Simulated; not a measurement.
For WS2 (P-6m2, No. 187, 9 atoms in the cell: a hypothetical stack of three layers, parted from its repeats along c by a wide empty gap, not bulk WS2; start mp-1025571; a measured phase of this formula has another space group), PBEsol (PAW) gives:

```
Item                    Value
---------------  ------------
cohesive energy  6.22 eV/atom
band gap              1.33 eV
```

Problem. What does r²SCAN (PAW) give for the same quantities?

Solution. 
- cohesive energy: 5.53 eV/atom (falls by 0.69 eV/atom)
- band gap: 1.48 eV (rises by 0.15 eV)

Changes are worked out from the printed values.

Unless a cell is named, each level is at its own relaxed cell (PBEsol 26.97, r²SCAN 27.94 Å³/atom). These volumes include the empty gap, so they are not those of bulk WS2, and without a dispersion correction the distances between layers are poorly fixed.

Levels without +SOC leave out spin–orbit coupling, which shifts energies and cells of such heavy elements.

Spin–orbit coupling is included only where a level's name says +SOC; with heavier elements it mostly lowers gaps and can invert bands. Density-functional gaps are differences of (generalised) Kohn–Sham levels.

Caveats: the relaxation could not lower the start's symmetry, so the cell can be a saddle point above a distorted one (PBEsol, r²SCAN). The program's density-functional and Hartree–Fock values are scalar-relativistic unless marked +SOC, with PAW data made under PBE.

A start named mp-… is a Materials Project structure, which need not be a measured phase.

The program is a quantum-chemistry and plane-wave code.
